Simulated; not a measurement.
We look at the energy of configuration A over configuration B. The value is E(A) − E(B).

Cell A: a sheet of composition Sn2 built on Sn (grey tin, Fd-3m) (111), with 1 atoms on that crystal's sites, 2 atoms, hexagonal cell of 4.71 Å (19.2 Å²), symmetry P6/mmm, 0.0 Å thick under 16 Å of vacuum, in-plane vectors held at the crystal's; planes from bottom to top: Sn2, all atoms in one plane; spin state with PBE: run without spin, k-point mesh 11×11×1.
```yaml
crystal:
  lattice:
    - [4.70569, 0.00000, 0.00000]
    - [-2.35285, 4.07525, 0.00000]
    - [0.00000, 0.00000, 16.00000]
  atoms:
    - { symbol: Sn, position: [0.33333, 0.66667, 0.50000] }
    - { symbol: Sn, position: [0.66667, 0.33333, 0.50000] }
```

Cell B: a sheet of composition Sn2 laid out as a (111) plane of Sn (grey tin, Fd-3m), 2 atoms, hexagonal cell of 4.71 Å (19.2 Å²), symmetry P-3m1, 0.8 Å thick under 16 Å of vacuum, in-plane vectors held at the crystal's; planes from bottom to top: Sn × 2; all atoms within 0.5 Å of the crystal's sites, so no reconstruction; a model cell; spin state with PBE: run without spin, k-point mesh 11×11×1.
```yaml
crystal:
  lattice:
    - [4.70569, 0.00000, 0.00000]
    - [-2.35285, 4.07525, 0.00000]
    - [0.00000, 0.00000, 16.85467]
  atoms:
    - { symbol: Sn, position: [0.33333, 0.66667, 0.52479] }
    - { symbol: Sn, position: [0.66667, 0.33333, 0.47521] }
```

Computed with an electronic-structure code (plane waves, PAW), its PAW set soft_1, cutoff 420 eV, 500 eV for r2SCAN. The structures are at rest with PBE, within the held lattices; other levels are single points on them. Neutral cells; Fermi-Dirac smearing of at most 0.10 eV in the solids, energies taken to zero width. The lattices are those relaxed with PBE or held as stated, so at other levels the solids can be strained, which adds to the spread. A dispersion term (D3(BJ), or D4 for r2SCAN) was computed beside these levels and is taken off wherever the name lacks it. Nuclei at rest; no vibrational terms. Spin-orbit coupling is left out. Cell A has symmetry P6/mmm and got no random move, so less symmetric positions, which may lie lower, weren't tried. Cell B has symmetry P-3m1 and got no random move, so less symmetric positions, which may lie lower, weren't tried.

Problem. Give the value at the level PBE.

Solution. 0.33 eV for A less B, so B lies lower.

Problem. How does the value move with the functional?

Solution. 
```tsv
Functional	value (eV)	less PBE
r2SCAN	0.27	-0.06
```

The levels span 0.06 eV, from r2SCAN (0.27) to PBE (0.33).

The program is a code for electronic structure.
